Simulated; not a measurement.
# Convergence study of the plane-wave cutoff for TiC (I4mm, 2 atoms in the cell)

```xyz
2
Lattice="0.0000 2.1585 2.1585 2.1585 0.0000 2.1585 2.1585 2.1585 0.0000" Properties=species:S:1:pos:R:3 pbc="T T T"
Ti     0.0000     0.0000     0.0500
C      2.1585     2.1585     2.1585
```

Method of the run: PBE, PAW files (plane waves).

Base settings: basis.ecutwfc = 420 eV; kpoints.mp_grid.grid = 13 13 13; hamiltonian.xc = pbe; hamiltonian.pseudopotentials = {kind: paw} (the program's default PAW files); scf.occupations.method = fermi_dirac; scf.occupations.width = 0.1 eV.

The second cell is the first with its lattice scaled by 0.98.

The mesh stays at the base's, so the ladder's end is converged at best in this setting alone.

The first pressure column holds the program's estimate of the finite-basis (Pulay) stress, which hides part of the cutoff error; the other is without it.

Only quantities that move along the ladder and can be compared are tabulated.

The count of work is k-points × plane waves × bands × iterations; it is no time. 

The starting cell has typed, rounded lattice constants, without a prior relaxation at this level. Its lattice was rescaled by up to half a per cent. One atom was moved a little off its site on purpose. Spin polarisation is off. In the base run, with a pressure of about 3 GPa the cell is away from its equilibrium volume at this level.

Steps (basis.ecutwfc): 145 eV; 170 eV; 190 eV; 210 eV; 230 eV; 250 eV; 295 eV; 335 eV; 380 eV; 420 eV; 460 eV; 505 eV; 565 eV; 630 eV; 735 eV; 840 eV; 1010 eV.

Question: What is the coarsest basis.ecutwfc that holds the pressure without the Pulay estimate within 1 GPa of the last step, with all finer ones?

Answer: 380 eV, at 0.23 of the last step's count of work; the step before is off by 2.3 GPa.

Question: What is the coarsest basis.ecutwfc that holds the energy of the compressed cell less the first within 0.5 meV/atom of the last step, with all finer ones?

Answer: 380 eV, at 0.23 of the last step's count of work; the step before is off by 0.74 meV/atom.

Question: What is the coarsest basis.ecutwfc that holds the free energy within 5 meV/atom of the last step, with all finer ones?

Answer: 420 eV, at 0.28 of the last step's count of work; the step before is off by 6.5 meV/atom.

| basis.ecutwfc | free energy less the last step's (meV/atom) | energy of the compressed cell less the first (meV/atom) | pressure (GPa) | pressure without the Pulay estimate (GPa) | largest difference of a force vector from the last step's (eV/Å) | count of work / last |
|---|---|---|---|---|---|---|
| 145 eV | 11086.45 | 16.75 | 13.19 | -506.60 | 0.746 | 0.045 |
| 170 eV | 5167.86 | 54.54 | 14.38 | -283.10 | 0.484 | 0.077 |
| 190 eV | 2705.85 | 24.74 | 2.85 | -171.67 | 0.219 | 0.077 |
| 210 eV | 1473.72 | -2.48 | -11.81 | -105.83 | 0.051 | 0.094 |
| 230 eV | 852.33 | -10.90 | -9.32 | -67.14 | 0.150 | 0.12 |
| 250 eV | 478.01 | 18.18 | -1.53 | -40.57 | 0.115 | 0.12 |
| 295 eV | 92.57 | 45.22 | 4.01 | -7.17 | 0.004 | 0.20 |
| 335 eV | 21.48 | 43.40 | 3.21 | 0.74 | 0.001 | 0.19 |
| 380 eV | 6.51 | 42.79 | 3.08 | 2.50 | 0.001 | 0.23 |
| 420 eV | 2.99 | 42.83 | 3.09 | 2.85 | 0.001 | 0.28 |
| 460 eV | 1.60 | 42.79 | 3.07 | 2.96 | 0.000 | 0.31 |
| 505 eV | 0.91 | 42.75 | 3.06 | 3.00 | 0.000 | 0.36 |
| 565 eV | 0.47 | 42.70 | 3.04 | 3.01 | 0.000 | 0.42 |
| 630 eV | 0.26 | 42.67 | 3.04 | 3.02 | 0.000 | 0.50 |
| 735 eV | 0.16 | 42.66 | 3.03 | 3.03 | 0.000 | 0.64 |
| 840 eV | 0.11 | 42.66 | 3.03 | 3.03 | 0.000 | 0.78 |
| 1010 eV | 0.00 | 42.66 | 3.03 | 3.03 | 0.000 | 1.0 |

The energy difference between the two cells stays within 1 meV/atom of the last step's from 335 eV on, the total only from 505 eV on: much of the error is common to both cells and cancels.

At the lowest cutoff the pressure without the Pulay estimate lies 510 GPa under the last step's, the usual sign of Pulay stress in an incomplete plane-wave basis.

Keys are those of the program.
